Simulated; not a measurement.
Start of a relaxation of a bare W wire along [111], 37 atoms a period:

```xyz
37
Lattice="27.0000 0.0000 0.0000 0.0000 24.5000 0.0000 0.0000 0.0000 2.7453" Properties=species:S:1:pos:R:3 pbc="T T T"
W      5.7351    12.2500     2.7453
W      7.0293    10.0085     0.9151
W      7.0293    14.4915     0.9151
W      8.3234     7.7669     1.8302
W      8.3234    12.2500     1.8302
W      8.3234    16.7331     1.8302
W      9.6176     5.5254     2.7453
W      9.6176    10.0085     2.7453
W      9.6176    14.4915     2.7453
W      9.6176    18.9746     0.0000
W     10.9117     7.7669     0.9151
W     10.9117    12.2500     0.9151
W     10.9117    16.7331     0.9151
W     12.2058     5.5254     1.8302
W     12.2058    10.0085     1.8302
W     12.2058    14.4915     1.8302
W     12.2058    18.9746     1.8302
W     13.5000     7.7669     2.7453
W     13.5000    12.2500     0.0000
W     13.5000    16.7331     0.0000
W     14.7941     5.5254     0.9151
W     14.7941    10.0085     0.9151
W     14.7941    14.4915     0.9151
W     14.7941    18.9746     0.9151
W     16.0883     7.7669     1.8302
W     16.0883    12.2500     1.8302
W     16.0883    16.7331     1.8302
W     17.3824     5.5254     2.7453
W     17.3824    10.0085     0.0000
W     17.3824    14.4915     0.0000
W     17.3824    18.9746     0.0000
W     18.6766     7.7669     0.9151
W     18.6766    12.2500     0.9151
W     18.6766    16.7331     0.9151
W     19.9707    10.0085     1.8302
W     19.9707    14.4915     1.8302
W     21.2649    12.2500     0.0000
```

Method: PBE (plane waves to 420 eV, PAW). Mesh 1×1×22. No spin polarisation, so a magnetic state wasn't tested. One-dimensional cell, images about 11 Å apart. An idealised model, cut from the bulk lattice. Values not marked SOC lack spin–orbit coupling. Fermi–Dirac width 0.05 eV. Atoms and the period are free.

Question: What does it relax into, and how much energy is released?

Answer: The free energy falls by 1.561 eV a period.

```xyz
37
Lattice="27.0000 0.0000 0.0000 0.0000 24.5000 0.0000 0.0000 0.0000 2.7072" Properties=species:S:1:pos:R:3 pbc="T T T"
W      5.8984    12.2500     2.6252
W      7.0518     9.9893     0.8431
W      7.0518    14.5107     0.8431
W      8.3181     7.7961     1.8641
W      8.3112    12.2500     1.7902
W      8.3181    16.7039     1.8641
W      9.6991     5.6668     2.7892
W      9.5801     9.9869     2.7072
W      9.5801    14.5131     2.7072
W      9.6991    18.8332     0.0820
W     10.9056     7.7563     0.9170
W     10.9169    12.2500     0.9108
W     10.9056    16.7437     0.9170
W     12.2337     5.5354     1.8641
W     12.2085    10.0130     1.7964
W     12.2085    14.4870     1.7964
W     12.2337    18.9646     1.8641
W     13.5000     7.7237     2.7072
W     13.5000    12.2500     0.0000
W     13.5000    16.7763     0.0000
W     14.7663     5.5354     0.8431
W     14.7915    10.0130     0.9108
W     14.7915    14.4870     0.9108
W     14.7663    18.9646     0.8431
W     16.0944     7.7563     1.7902
W     16.0831    12.2500     1.7964
W     16.0944    16.7437     1.7902
W     17.3009     5.6668     2.6252
W     17.4199     9.9869     0.0000
W     17.4199    14.5131     0.0000
W     17.3009    18.8332    -0.0820
W     18.6819     7.7961     0.8430
W     18.6888    12.2500     0.9170
W     18.6819    16.7039     0.8430
W     19.9482     9.9893     1.8641
W     19.9482    14.5107     1.8641
W     21.1016    12.2500     0.0820
```
